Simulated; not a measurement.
Cost and result by functional for the adsorption energy of NH2 on the 1x1 (10-10) surface of wurtzite ZnO (cut with top plane O + Zn), one in a 2x1 cell, started at the site 'bridge Zn-Zn (span 3.3 Å) #2', in the program (plane waves, PAW). Single points on the PBE structure, on one kind of machine; costs are rough ratios of the slab run's core time (references not counted) to the cheapest single point. r2SCAN's cost holds its higher cutoff (500 against 420 eV). Differences are taken against r2SCAN for comparison alone: no measured value is at hand, so the table doesn't rank accuracy. The points keep PBE's geometry, so the relaxation of a polaron and the settling of charge on one site are left out.

Set-up: 35 atoms, 9.4 Å thick at the start under the adsorbate (thin: gaps and levels are the slab's own); mesh 3x4x1; 0.01 eV smearing; dipole correction on; 16 atoms held, the rest relaxed; no symmetry held; spin-polarised, ending with about 1.0 μB a cell, a value that depends on the mesh; orders that need a larger cell were not tried, no spin-orbit, no U, no dispersion correction. Its gap by band count is narrow, 0.07 eV on this mesh, and the smearing reaches across it. At the end it is bonded to Zn. In PBE it is, or lies within 0.03 eV of, the lowest of the starts that converged. These notes are the PBE run's. RPBE: The program's check for a lower electronic state was not made. r2SCAN: The program's check for a lower electronic state was not made. Adsorption energies are against NH3(g) − ½ H2(g). A negative adsorption energy means that the adsorbate is more stable on the surface than in its reference.

```tsv
functional	relative cost	adsorption energy (eV)	less r2SCAN (eV)
RPBE	1	1.53	0.21
r2SCAN	2	1.33	0.00
PBE (the relaxed run's value)	–	1.46	0.13
```

The values span 0.21 eV, while the single points' costs differ by a factor of roughly 2. Differences are of unrounded values.

The program is a first-principles code.
